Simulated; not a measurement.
Worked example: self-consistent single point of CaC2 (R3m, 3 atoms in the cell) in the unnamed code.

Level of theory: PBEsol, default PAW files made with PBE (plane waves; the unnamed code).

The change in words: lattice scaled by 0.98; basis.ecutrho_ratio: default → 2. Reference geometry:
```yaml
crystal:
  lattice:
    - [1.93468, 1.11699, 3.93410]
    - [-1.93468, 1.11699, 3.93410]
    - [0.00000, -2.23397, 3.93410]
  atoms:
    - { symbol: Ca, position: [0.00424, 0.00424, 0.00424] }
    - { symbol: C, position: [0.55291, 0.55291, 0.55291] }
    - { symbol: C, position: [0.44709, 0.44709, 0.44709] }
```

Reference input (self-consistent single point, DFT, PBEsol, plane waves, default PAW files made with PBE): basis.ecutwfc = 420 eV; kpoints.mp_grid.grid = 8 8 8; hamiltonian.xc = pbesol; hamiltonian.pseudopotentials = {kind: paw} (the program's default PAW files); scf.occupations.method = fermi_dirac; scf.occupations.width = 0.05 eV. This run's input differs from it in these lines:

Unnamed-code input:
```diff
@@ -3,5 +3,5 @@
   lattice:
-    - [1.93467800, 1.11698700, 3.93410400]
-    - [-1.93467800, 1.11698700, 3.93410400]
-    - [0.00000000, -2.23397400, 3.93410400]
+    - [1.89598400, 1.09464700, 3.85542200]
+    - [-1.89598400, 1.09464700, 3.85542200]
+    - [0.00000000, -2.18929500, 3.85542200]
   atoms:
@@ -12,2 +12,3 @@
   ecutwfc: 420.0
+  ecutrho_ratio: 2
 kpoints:
```

Log, with long lists cut:

```
SCF iter   1: F=—  HF=-2286.721702 eV  |F-HF|=—  |Δ(HF+E_count)|=         —  Δρ=6.30e-3  dr2=2.14e-2  ethr=1.77e-3  ⟨swp⟩=6.6  Hψ=5778  notcnv=0
all-band conjugate gradients solve this SCF's bands
preconditioner: auto → none
SCF iter   2: F=—  HF=-2286.715447 eV  |F-HF|=—  |Δ(HF+E_count)|=   6.25e-3  Δρ=1.87e-3  dr2=1.94e-3  ethr=1.19e-4  ⟨swp⟩=2.5  Hψ=1886  notcnv=0
SCF iter   3: F=—  HF=-2286.715505 eV  |F-HF|=—  |Δ(HF+E_count)|=   5.77e-5  Δρ=4.23e-4  dr2=7.59e-5  ethr=1.08e-5  ⟨swp⟩=2.0  Hψ=1127  notcnv=0
SCF iter   4: F=—  HF=-2286.715523 eV  |F-HF|=—  |Δ(HF+E_count)|=   1.88e-5  Δρ=1.65e-4  dr2=1.22e-5  ethr=4.21e-7  ⟨swp⟩=2.8  Hψ=1512  notcnv=0
SCF iter   5: F=—  HF=-2286.715527 eV  |F-HF|=—  |Δ(HF+E_count)|=   3.88e-6  Δρ=6.22e-5  dr2=2.65e-6  ethr=6.80e-8  ⟨swp⟩=2.4  Hψ=1341  notcnv=0
SCF iter   6: F=—  HF=-2286.715528 eV  |F-HF|=—  |Δ(HF+E_count)|=   5.33e-7  Δρ=2.10e-5  dr2=4.20e-7  ethr=1.47e-8  ⟨swp⟩=2.1  Hψ=1086  notcnv=0
SCF iter   7: F=-2286.715528 eV  HF=-2286.715528 eV  |F-HF|=1.26e-8  |Δ(HF+E_count)|=   6.30e-8  Δρ=4.09e-6  dr2=1.70e-8  ethr=5.56e-10  ⟨swp⟩=5.6  Hψ=3971  notcnv=0
SCF 1 converged in 7 iterations: F = -2286.715528 eV  dr2 = 1.70e-8
Free energy (F): -2286.715528 eV
Internal energy: -2286.715528 eV  (E = F + TS)
E sigma→0 (E₀):  -2286.715528 eV
Fermi energy:    6.080048 eV
--- Forces (eV/Å), atoms counted from 1 ---
  atom   1  Ca    -0.00000000     0.00000001    -0.15635519
  atom   2  C      0.00000000    -0.00000011     2.46664848
  atom   3  C     -0.00000000     0.00000010    -2.31032098
--- Stress (GPa, compression-positive) ---
        1.285277       0.000000       0.000000
        0.000000       1.285277      -0.000000
        0.000000      -0.000000      11.251432
  P = ⅓ Tr σ = 4.6073 GPa (46.073 kbar)
  The stress holds the Pulay correction, which leaves out the density cutoff's part. Without it, at fixed plane waves, as pw.x and ABINIT print it …
settings of this run that can trade accuracy for cost: basis.ecutrho_ratio < 4. Do not mix this run's numbers with those of runs without the same settings …
```

The run converged in 7 iterations. Against the reference run the free energy rises by 8.0 meV/atom, the pressure goes from -1.32 to 4.61 GPa, the largest force goes from 0.539 to 2.467 eV/Å and the gap on the mesh goes from 2.595 to 2.562 eV. These differences mix the compression with the error of the lower density cutoff, so the small energy difference in particular isn't that of the compression alone. The full log also holds: “WARN basis.ecutrho_ratio = 2 (ecutrho = 840 eV) is below the records' recommended cutoff”.

The starting cell comes from a database of computed structures (which also holds hypothetical and non-ambient phases and stackings), without a prior relaxation at this level. Its lattice was rescaled by up to half a per cent. One atom was moved a little off its site on purpose. For this run, on top of that: lattice scaled by 0.98. Forces in this geometry exceed 1 eV/Å. The unnamed code's pressure includes its estimate of the finite-basis (Pulay) stress. The density cutoff lies below the one recommended for these files.
